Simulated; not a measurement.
GaCuSe2, response to strain

Take GaCuSe2 in the chalcopyrite structure (space group I-42d, No. 122; a = 5.508 Å, c = 10.962 Å) as the base.

Strains are applied to the cell and any free atomic positions relax.

Method: LDA, PAW, cutoff 420 eV, no SOC.

Notes on the quantities. pressure: mean of the normal stresses, compression positive.

| case | electron mass | pressure | band gap |
|---|---|---|---|
| base | – | 0.00 GPa | 0.17 eV |
| isotropic strain −3.00 % | 0.062 mₑ along c, 0.068 mₑ across (at Γ) | 8.85 GPa | 0.60 eV |
| isotropic strain −2.25 % | 0.053 mₑ along c, 0.059 mₑ across (at Γ) | 6.26 GPa | 0.49 eV |
| isotropic strain −1.50 % | 0.044 mₑ along c, 0.051 mₑ across (at Γ) | 3.93 GPa | 0.38 eV |
| isotropic strain −0.75 % | 0.034 mₑ along c, 0.042 mₑ across (at Γ) | 1.86 GPa | 0.27 eV |

Masses are band curvatures over ±0.01 Å⁻¹ around the edge. Stability against distortions was not tested. The final runs are not spin-polarised. A zero or small gap of GaCuSe2 can be the functional's error rather than a property of the material.
